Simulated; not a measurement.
Worked example: self-consistent single point of Na (P6_3/mmc, 4 atoms in the cell) in the unnamed code.

Level of theory: RPBE, default PAW files made with PBE (plane waves; the unnamed code).

```
CELL_PARAMETERS angstrom
      3.78734     0.00000     0.00000
     -1.89367     3.27993     0.00000
      0.00000     0.00000    12.18577
ATOMIC_POSITIONS crystal
  Na 0.00000 0.00000 0.00000
  Na 0.00000 0.00000 0.50000
  Na 0.33333 0.66667 0.25000
  Na 0.66667 0.33333 0.75000
```

Reference input (self-consistent single point, DFT, RPBE, plane waves, default PAW files made with PBE): basis.ecutwfc = 420 eV; kpoints.mp_grid.grid = 8 8 3; hamiltonian.xc = rpbe; hamiltonian.pseudopotentials = {kind: paw} (the program's default PAW files); scf.occupations.method = methfessel_paxton; scf.occupations.width = 0.272 eV. This run's input differs from it in these lines:

Unnamed-code input:
```diff
@@ -11,3 +11,3 @@
 basis:
-  ecutwfc: 420.0
+  ecutwfc: 250.0
 kpoints:
```

The program printed (abridged):

```
SCF iter   1: F=—  HF=-5954.753486 eV  |F-HF|=—  |Δ(HF+E_count)|=         —  Δρ=9.02e-3  dr2=2.50e-2  ethr=1.77e-3  ⟨swp⟩=4.0  Hψ=1700  notcnv=0
all-band conjugate gradients solve this SCF's bands
preconditioner: auto → Resta (q_TF=auto, 2.148 Å⁻¹)
SCF iter   2: F=—  HF=-5954.735067 eV  |F-HF|=—  |Δ(HF+E_count)|=   1.84e-2  S|Δr|=    0.00e0  Δρ=3.24e-3  dr2=2.94e-3  ethr=6.96e-5  ⟨swp⟩=2.0  Hψ=920  notcnv=0
SCF iter   3: F=—  HF=-5954.736330 eV  |F-HF|=—  |Δ(HF+E_count)|=   1.26e-3  S|Δr|=    0.00e0  Δρ=9.55e-4  dr2=4.46e-4  ethr=8.16e-6  ⟨swp⟩=2.0  Hψ=721  notcnv=0
SCF iter   4: F=—  HF=-5954.736488 eV  |F-HF|=—  |Δ(HF+E_count)|=   1.58e-4  S|Δr|=    0.00e0  Δρ=3.66e-5  dr2=1.56e-6  ethr=1.24e-6  ⟨swp⟩=1.8  Hψ=482  notcnv=0
SCF iter   5: F=—  HF=-5954.736131 eV  |F-HF|=—  |Δ(HF+E_count)|=   3.57e-4  S|Δr|=    0.00e0  Δρ=9.51e-6  dr2=1.81e-7  ethr=2.78e-10  ⟨swp⟩=7.0  Hψ=2078  notcnv=0
SCF iter   6: F=-5954.736131 eV  HF=-5954.736131 eV  |F-HF|=4.51e-9  |Δ(HF+E_count)|=   1.38e-7  S|Δr|=    0.00e0  Δρ=2.93e-6  dr2=1.38e-8  ethr=2.78e-10  ⟨swp⟩=3.9  Hψ=1303  notcnv=0
SCF 1 converged in 6 iterations: F = -5954.736131 eV  dr2 = 1.38e-8
Stability not checked (fill_not_monotonic)
Free energy (F): -5954.736131 eV
Internal energy: -5954.738568 eV  (E = F + TS)
E sigma→0 (E₀):  -5954.736740 eV
Entropy (-TS):   0.002437 eV (0.609 meV/atom)
Fermi energy:    1.709336 eV
--- Forces (eV/Å), atoms counted from 1 ---
  atom   1  Na     0.00000000    -0.00000000     0.00000000
   [... zero for the other atoms too ...]
--- Stress (GPa, compression-positive) ---
        0.188092      -0.000000       0.000000
        0.000000       0.188092       0.000000
        0.000000       0.000000       0.076197
  P = ⅓ Tr σ = 0.1508 GPa (1.508 kbar)
  The stress holds the Pulay correction. Without it, at fixed plane waves, as pw.x and ABINIT print it: P = -11.8756 GPa
```

The run converged in 6 iterations. Against the reference run the free energy rises by 419 meV/atom and the pressure goes from 0.33 to 0.15 GPa.

The starting cell was generated: these elements placed on a structure prototype, without a prior relaxation; it need not be a known phase or ordering of this composition. The unnamed code's pressure includes its estimate of the finite-basis (Pulay) stress. Without the estimate this run gives -11.88 GPa. The cutoff lies below the one recommended for these files.
